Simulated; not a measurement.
**ZnNi3N, element substitutions**

The parent structure is ZnNi₃N in the anti-perovskite structure (space group Pm-3m, No. 221; a = 3.710 Å; non-magnetic; a cell from a computed database, its experimental status unchecked).

Each row replaces one element on all its sites; cell and atoms are relaxed.

Method: PBEsol (PAW; 420 eV plane waves; no spin-orbit coupling).

| case | shortest interatomic distance | density |
|---|---|---|
| base | 1.855 Å | 8.31 g/cm³ |
| Zn → Al | … | … |
| N → F | 1.946 Å | 7.33 g/cm³ |
| N → Sb | … | … |

### Question
Complete the table.

### Answer

- Zn → Al, shortest interatomic distance: 1.863 Å
- Zn → Al, density: 6.97 g/cm³
- N → Sb, shortest interatomic distance: 2.280 Å
- N → Sb, density: 6.36 g/cm³

Stability against distortions was not tested. As relaxed here, AlNi3N, ZnNi3F and ZnNi3Sb are hypothetical phases, not in the database extracts checked. Starting moments died away, wholly or in part, for Zn → Al, the base, N → F and N → Sb; another magnetic solution may exist. No Hubbard U is applied and the magnetic state is the run's own (ZnNi3F non-magnetic); other magnetic orders, which need larger cells, were not tried and can change the gap. All final runs are without spin polarisation. An odd electron count without spin: ZnNi3N, ZnNi3F and ZnNi3Sb.
